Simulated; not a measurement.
Worked example: zone-centre phonon calculation of a (111) slab of WC (cut from a parent of space group no. 187; 8 atoms in the cell).

Method of the run: PBE, PAW files (plane waves).

```xyz
8
Lattice="4.0693 0.0000 0.0000 0.9355 3.9603 0.0000 0.0000 0.0000 14.5402" Properties=species:S:1:pos:R:3 pbc="T T T"
W      2.0823     1.6477     5.6486
W      4.0624     3.2145     6.9458
W      1.0377     0.8211     8.2430
W      3.0178     2.3880     9.5402
C      4.1169     2.1844     5.0000
C      2.0277     3.7512     6.2972
C      3.0723     1.3578     7.5944
C      0.9831     2.9246     8.8916
```

Reference input (self-consistent single point, DFT, PBE, plane waves, PAW files): kpoints.mp_grid.grid = 5 5 1; hamiltonian.xc = pbe; hamiltonian.pseudopotentials = {kind: paw} (the program's default PAW files); scf.occupations.method = fermi_dirac; scf.occupations.width = 0.05 eV. This run's input differs from it in these lines:

```diff
@@ -22,6 +22,4 @@
   occupations: { method: fermi_dirac, width: 0.05 }
-output:
-  forces: true
-  eigenvalues: true
-  stress: true
+phonons:
+  method: dfpt
```

The program printed (abridged):

```
SCF iter   1: F=—  HF=-42548.943250 eV  |F-HF|=—  |Δ(HF+E_count)|=         —  Δρ=9.85e-2  dr2=6.00e1  ethr=3.10e-3  ⟨swp⟩=8.0  Hψ=2834  notcnv=0
all-band conjugate gradients solve this SCF's bands
preconditioner: auto → LDOS
SCF iter   2: F=—  HF=-42557.970458 eV  |F-HF|=—  |Δ(HF+E_count)|=    9.03e0  Δρ=1.52e-1  dr2=1.61e2  ethr=3.10e-3  ⟨swp⟩=8.4  Hψ=1971  notcnv=0  defer=20  recentre
   [... lines left out ...]
SCF iter  13: F=—  HF=-42539.281993 eV  |F-HF|=—  |Δ(HF+E_count)|=   3.40e-9  Δρ=6.89e-7  dr2=1.98e-9  ethr=1.58e-11  ⟨swp⟩=2.9  Hψ=1185  notcnv=0  defer=10
SCF iter  14: F=—  HF=-42539.281993 eV  |F-HF|=—  |Δ(HF+E_count)|=  5.53e-10  Δρ=1.64e-7  dr2=7.87e-11  ethr=2.76e-12  ⟨swp⟩=3.0  Hψ=1119  notcnv=0  defer=10
SCF iter  15: F=—  HF=-42539.281993 eV  |F-HF|=—  |Δ(HF+E_count)|=  3.64e-11  Δρ=5.97e-8  dr2=1.35e-11  ethr=1.00e-12  ⟨swp⟩=18.1  Hψ=3759  notcnv=0
SCF iter  16: F=-42539.281993 eV  HF=-42539.281993 eV  |F-HF|=0.00e0  |Δ(HF+E_count)|=  2.18e-11  Δρ=2.05e-8  dr2=1.76e-12  ethr=1.00e-12  ⟨swp⟩=7.0  Hψ=2737  notcnv=0
SCF 1 converged in 16 iterations: F = -42539.281993 eV  dr2 = 1.76e-12
WARN: eigensolver did not converge (k=0): 1 band(s) unlocked after 20 sweeps at ethr=2.64e-12 eV (storage-precision floor …
WARN: eigensolver did not converge in 8 slots of this pass, the one above among them; of largest residual over every band (k=3) …
   [... lines left out ...]
Free energy (F): -42539.281993 eV
Fermi energy:    4.598447 eV
   [... lines left out ...]
  ASR residual per site (eV/Å²): 6.65e-4 2.78e-4 5.17e-4 1.15e-3 1.09e-4 6.56e-5 7.61e-5 8.62e-5
  Γ frequencies (cm⁻¹): -15.35 0.00 0.00 0.00 81.88 90.27 123.22 143.99 150.21 170.16 173.57 189.19 214.48 327.01 386.32 426.32 455.91 479.22 504.65 511.21 551.61 575.21 603.46 620.83
  non-analytic LO–TO correction: not included (Born effective charges unavailable; polar crystals: no LO–TO splitting at Γ)
```

The run converged in 16 iterations. 

Summary of the result:
```
Property                                                                                                                                                          Result
--------------------------------------------------------  --------------------------------------------------------------------------------------------------------------
Free energy E − TS (on the zero of these files)                                                                                                           -42539.2820 eV
Fermi level (on the code's own zero)                                                                                                                             4.60 eV
Zone-centre frequencies (cm⁻¹; negative means imaginary)  -15, 0, 0, 0, 82, 90, 123, 144, 150, 170, 174, 189, 214, 327, 386, 426, 456, 479, 505, 511, 552, 575, 603, 621
```

The starting cell comes from a database of computed structures (which also holds hypothetical and non-ambient phases and stackings), without a prior relaxation at this level. The slab is cut from that crystal, and its faces are unrelaxed: forces on the atoms reach 2.9 eV/Å. The frequencies are thus curvatures away from a minimum, not the modes of a relaxed slab, and the imaginary one does not show that the relaxed slab is unstable. Its lattice was rescaled in the plane by a random factor within 2.5 % of one. Spin-orbit coupling is off. Spin polarisation is off. The two faces of this cut differ, and no dipole correction was used.

Cost on one core of a shared machine: roughly 8 min.

Keys are those of the program.
